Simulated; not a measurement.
rock salt PbS, (001) cell, strained to PbSe -1.0% (held in plane at the lattice of PbSe strained by -1 %): strain +2.47 and +2.47 % in plane, -0.71 % along the normal after relaxing.

```xyz
4
Lattice="4.3534 0.0000 0.0000 0.0000 4.3534 0.0000 0.0000 0.0000 5.9655" Properties=species:S:1:pos:R:3 pbc="T T T"
Pb     0.0000     0.0000     0.0000
S      2.1767     2.1767     0.0000
Pb     2.1767     2.1767     2.9827
S      0.0000     0.0000     2.9827
```

Values marked by level come from PBE (plane waves to 420 eV, PAW); PBE with spin-orbit coupling (plane waves to 420 eV, PAW); HSE06 (plane waves to 420 eV, PAW); HSE06 with spin-orbit coupling (plane waves to 420 eV, PAW). Geometries and values that name no level are of the first. Values not marked SOC have no spin–orbit coupling. Its k-point mesh 7×7×5, Fermi–Dirac width 0.01 eV. HSE06 ran on meshes of its own (5×5×4, 4×4×3); its edges and gaps are taken over the mesh and over extra points off it, mostly where PBE has its edges.

All levels ran on one geometry.

```
level       mesh  gap (eV)  valence edge over the mean potential (eV)  conduction edge (eV)
---------  -----  --------  -----------------------------------------  --------------------
PBE        7×7×5      0.60                                       3.12                  3.71
HSE06      5×5×4         …                                          …                     …
PBE+SOC    7×7×5      0.15                                       3.09                  3.24
HSE06+SOC  4×4×3         …                                          …                     …
```

**Question.** Some entries are withheld; supply them.

**Answer.** 
- HSE06, gap (eV): 1.07
- HSE06, valence edge over the mean potential (eV): 2.80
- HSE06, conduction edge (eV): 3.87
- HSE06+SOC, gap (eV): 0.57
- HSE06+SOC, valence edge over the mean potential (eV): 2.79
- HSE06+SOC, conduction edge (eV): 3.36
